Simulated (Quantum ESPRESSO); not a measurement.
**Parameter sweep on Zr2Al3Zn (R-3m, 6 atoms in the cell)**

Space group R-3m, hexagonal axes (No. 166); a = 5.306 Å, b = 5.306 Å, c = 12.742 Å, α = 90.00°, β = 90.00°, γ = 120.00°

```
atom  site  symmetry       x       y       z
----  ----  --------  ------  ------  ------
Zr      6c        3m  0.0000  0.0000  0.3755
Al      9d      .2/m  0.5000  0.5000  0.5000
Zn      3a       -3m  0.0000  0.0000  0.0000
```
(The calculation used a cell of 6 atoms; values per cell refer to that cell.)

Base run A: PBEsol, PseudoDojo standard norm-conserving (PBESOL) pseudopotentials run with Quantum ESPRESSO, self-consistent single point.

Its settings: ecutwfc = 85 Ry; occupations = smearing; smearing = marzari-vanderbilt; degauss = 0.0099958 Ry; potentials = {Zr: Zr.upf, Al: Al.upf, Zn: Zn.upf}; K_POINTS = automatic 5 5 5 0 0 0; conv_thr = 1e-10 Ry; mixing_beta = 0.3.

The starting cell comes from a database of computed structures (which also holds hypothetical and non-ambient phases and stackings), without a prior relaxation at this level.

ΔF is the free energy per atom less that of run A. 

Runs B and C use 2 2 2 meshes, far too coarse for so small a cell of a metal. The last column counts the k-points left after symmetry.

```csv
run,K_POINTS,ΔF (meV/atom),pressure (GPa),largest force (eV/Å),k-points
A,automatic 5 5 5 0 0 0,0.00,-2.08,0.007,19
B,automatic 2 2 2 0 0 0,18.8,-1.59,0.301,4
C,automatic 2 2 2 1 1 1,19.8,-2.21,0.355,2
D,automatic 3 3 3 0 0 0,3.4,-2.33,0.020,6
E,automatic 3 3 3 1 1 1,-10.5,-2.18,0.109,6
F,automatic 4 4 4 0 0 0,-1.12,-2.18,0.157,13
G,automatic 4 4 4 1 1 1,-0.95,-2.04,0.006,10
H,automatic 5 5 5 1 1 1,-1.13,-2.09,0.029,19
I,automatic 5 5 5 0 0 1,-2.6,-2.07,0.027,39
```

Run E against A: The free energy falls by 10.5 meV/atom, the pressure goes only from -2.08 to -2.18 GPa while the zz stress (positive for compression) goes from -2.32 to -3.40 GPa and the largest force goes from 0.007 to 0.109 eV/Å.

Run F against A: The free energy falls by 1.1 meV/atom, the pressure goes from -2.08 to -2.18 GPa and the largest force goes from 0.007 to 0.157 eV/Å.

Run B against A: The free energy goes up by 18.8 meV/atom, the pressure goes from -2.08 to -1.59 GPa and the largest force goes from 0.007 to 0.301 eV/Å.
